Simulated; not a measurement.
Consider ZnS in the rock salt structure (space group Fm-3m, No. 225; a = 5.0181 Å; a hypothetical phase, not in the database extracts checked).

Level of theory: plane-wave PAW DFT at the PBEsol level (unnamed code 420 eV), spin-orbit coupling left out.

Before the change:

```
Property                Value
-------------------  --------
Lattice parameter a  501.8 pm
```

Modification: cell and atoms relaxed at a pressure of 0.7 GPa.

Problem. What does the calculation give for the lattice parameter a after the change?

Solution. The lattice parameter a falls by 1.2 pm to 500.6 pm.

Load acts through the strain it causes; cell and atoms are relaxed under it. Whether these cells are dynamically stable was not tested. The base started in Pnma and relaxed to Fm-3m at this level. All final runs are without spin polarisation.
